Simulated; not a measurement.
Nb: thickness series

Start from Nb in the bcc (W type) structure (space group Im-3m, No. 229; a = 3.310 Å). Axes: x, y, z lie along the cube axes.

Free-standing slabs (1 atom(s) a layer) normal to [110] with 15 Å of vacuum; in-plane cell held at bulk.

Level of theory: PBE, no spin-orbit coupling, earlier PAW set.

Notes on the quantities. excess energy per area of both faces: slab less bulk energy over the cell's area: twice a surface energy; uncertain by up to 0.1 J/m²; layer's space group: with vacuum.

```csv
variant,excess energy per area of both faces,layer's space group,thickness between the outermost nuclei,shortest interatomic distance
base,–,–,–,2.866 Å
1 layer,–,Cmmm (No. 65),–,2.866 Å
2 layers,4.21 J/m²,Cmme (No. 67),2.12 Å,2.689 Å
3 layers,4.2 J/m²,Cmmm (No. 65),4.55 Å,2.813 Å
4 layers,4.2 J/m²,Cmme (No. 67),6.81 Å,2.770 Å
5 layers,4.2 J/m²,Cmmm (No. 65),9.16 Å,2.785 Å
6 layers,4.2 J/m²,Cmme (No. 67),11.50 Å,2.784 Å
7 layers,4.2 J/m²,Cmmm (No. 65),13.82 Å,2.781 Å
```

Slab and bulk use different k-meshes, which limits the precision of the excess energy. No phonon test of stability was made. All final runs are without spin polarisation.
